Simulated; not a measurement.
Surface: rutile TiO2(110), 1x3 cell, 3 trilayers, lowest trilayer fixed; cell 6.5 x 8.9 Å; three cation sites carry F and three O sites H, as after HF; about 10 Å thick over its heavy atoms, 18 atoms held. Computed with PBE-D3(BJ) (plane waves to 420 eV, PAW). Sampling: 2x2x1 k points. The slab states were run without spin polarisation. No Hubbard U. Slab thickness, cell and mesh are as stated and are not converged limits. All energies are electronic energies at 0 K, without vibrations. Relaxed states are local minima reached from one prepared geometry each.

One SiCl4 a cell is brought to rutile TiO2(110) with three F and three H. Relaxed result near the molecule:

```
atom    x (Å)  y (Å)   z (Å)
------  -----  -----  ------
Si(a0)  2.052  2.981  13.818
Cl(a1)  4.087  2.988  13.966
Cl(a2)  1.253  2.982  15.692
Cl(a3)  1.428  1.314  12.836
Cl(a4)  1.416  4.643  12.831
```

Q: What is the adsorption energy against the free SiCl4 and the slab before, and how much of it is dispersion?

A: -0.49 eV (negative: bound); the D3 term gives -0.52 eV of it. Its closest contact to the surface is Cl(a1) to F(55) at 3.28 Å; no covalent or hydrogen bond holds it, so it is physisorbed.
